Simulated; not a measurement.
Bond-angle distributions (per cent of the angles at each element, bins of 10°) of a relaxed model of amorphous Al24O36 at 3.11 g/cm³. Level of theory: PBE, scalar-relativistic without spin-orbit coupling (plane waves to 420 eV, PAW).

The cell was made by melting and quenching with the CHGNet potential and then relaxed with DFT. O atoms were pushed apart under 1.9 Å during the dynamics, to hinder bonds among them. The hot cell started wider than the set density and was brought back towards it in steps. It is the lowest in DFT energy of 2 quenches. It is a model cell: composition and starting density were chosen by hand, and all elements were melted together. No dispersion term was used. A short ab initio anneal came between quench and relaxation. Its density started from a set value of 2.97 and ended at 3.11 g/cm³. The simulated quench (nominally 280 K/ps over its main leg) is rapid and tends to freeze in more defects than a deposited or slowly cooled glass has. Values belong to this one cell and scatter from quench to quench. The volume was free in the relaxation, at fixed shape. Stress components on the final sampling reach 1.7 GPa.

Bonds are counted up to Al-Al 2.66 Å, Al-O 2.28 Å, O-O 1.58 Å. Two cations that share two anions don't count as bonded, nor two that share one unless they lie closer than Al-Al 2.59 Å.

| angle (°) | at Al | at O |
|---|---|---|
| 50-60 | 0 | 0 |
| 60-70 | 0 | 0 |
| 70-80 | 3 | 0 |
| 80-90 | 21 | 4 |
| 90-100 | 19 | 23 |
| 100-110 | 23 | 9 |
| 110-120 | 13 | 20 |
| 120-130 | 7 | 24 |
| 130-140 | 4 | 12 |
| 140-150 | 3 | 5 |
| 150-160 | 4 | 3 |
| 160-170 | 4 | 2 |
| 170-180 | 1 | 0 |

They go with these counts of neighbours within the cut-offs, cation contacts included: Al mean 4.5, most often 4; O mean 3.0, most often 3.
